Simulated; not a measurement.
```
PbSe
1.0
    0.00000     3.10888     3.10888
    2.98919     0.00000     3.10888
    2.98919     3.10888     0.00000
Se Pb
1 1
Cartesian
  0.00000   0.00000   0.00000
  2.98919   3.10888   3.10888
```

No spin polarisation.

Calculations: PBE (plane waves to 420 eV, PAW, no spin-orbit coupling). k-mesh 9×9×9 (Γ-centred); smearing 0.05 eV (Fermi–Dirac).

**Question.** Estimate the hole mass.

**Answer.** 0.078 mₑ along x, 0.13 mₑ across (at L).

**Question.** What band gap does the calculation give?

**Answer.** 0.27 eV.

**Question.** What gap character does the calculation give?

**Answer.** Direct at N.

**Question.** What is the computed pressure (mean of the normal stresses, compression positive)?

**Answer.** 22.2 kbar.

With Pb present, leaving out spin-orbit coupling can change the band edges. The cells carry an imposed strain or load. Effective masses come from finite differences of ±0.01 Å⁻¹. Stability against distortions was not tested. The cell was made from PbSe in the rock salt structure (space group Fm-3m, No. 225) by this change: uniaxial strain ε_xx = −3.85 %. A zero or small gap of PbSe under uniaxial strain ε_xx = −3.85 % can be the functional's error rather than a property of the material.

The program is an electronic-structure code.
